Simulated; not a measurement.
A calculation on MoTe2 (P-6m2, No. 187, 3 atoms in the cell, a single layer with vacuum between its periodic images; start mp-1023935; a measured phase of this formula has another space group) returned lattice constant a 3.491 Å, lattice parameter c 17.506 Å, cell volume per atom 61.59 Å³/atom (vacuum included). Only a is a property of the layer: c is the spacing of the images along the vacuum, not an equilibrium layer distance.

Task: Which level of theory produced these numbers?
A) PBE
B) r²SCAN
C) PBEsol
D) HSE06

Result: C, PBEsol

The others give: HSE06 3.512 Å, 17.517 Å, 62.37 Å³/atom; r²SCAN 3.560 Å, 17.524 Å, 64.12 Å³/atom; PBE 3.555 Å, 17.519 Å, 63.91 Å³/atom.

Unless a cell is named, each level is at its own relaxed cell (HSE06 62.37, PBE 63.91, PBEsol 61.59, r²SCAN 64.12 Å³/atom).

Caveats: the relaxation could not lower the start's symmetry, so the cell can be a saddle point above a distorted one (HSE06, r²SCAN, PBE, PBEsol). The program's density-functional and Hartree–Fock values are scalar-relativistic unless marked +SOC, with PAW data made under PBE.

A start named mp-… is a Materials Project structure, which need not be a measured phase.
